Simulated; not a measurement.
CaF2-ML on GaS (with S of the lower layer towards F of the upper; facing atoms over hollows or bridges; CaF2-ML a predicted or substrate-bound sheet, here free; layers strained to one cell), space group P3m1.

```
CELL_PARAMETERS angstrom
      3.59134     0.00000     0.00000
     -1.79567     3.11019     0.00000
      0.00000     0.00000    27.64000
ATOMIC_POSITIONS crystal
  S  0.66667 0.33333 0.33184
  Ga 0.33333 0.66667 0.37135
  Ga 0.33333 0.66667 0.45990
  S  0.66667 0.33333 0.49919
  F  0.33333 0.66667 0.59747
  Ca 0.00000 0.00000 0.63183
  F  0.66667 0.33333 0.66667
```

Method: PBE+D3(BJ) (plane waves to 420 eV, PAW). Spin–orbit coupling is left out; PBE gaps are too small against experiment. Its k-point mesh 9×9×1, Fermi–Dirac width 0.01 eV. A dipole correction is on.

List the levels next to the gap at Γ of this 1×1 cell's zone, from the top of the valence band (the table ends after a fixed count of bands, which can cut a degenerate set).


| band | E − E_v (eV) |
|---|---|
| v4 | -0.848 |
| v3 | -0.741 |
| v2 | -0.741 |
| v1 | -0.079 |
| c1 | 2.615 |
| c2 | 3.660 |
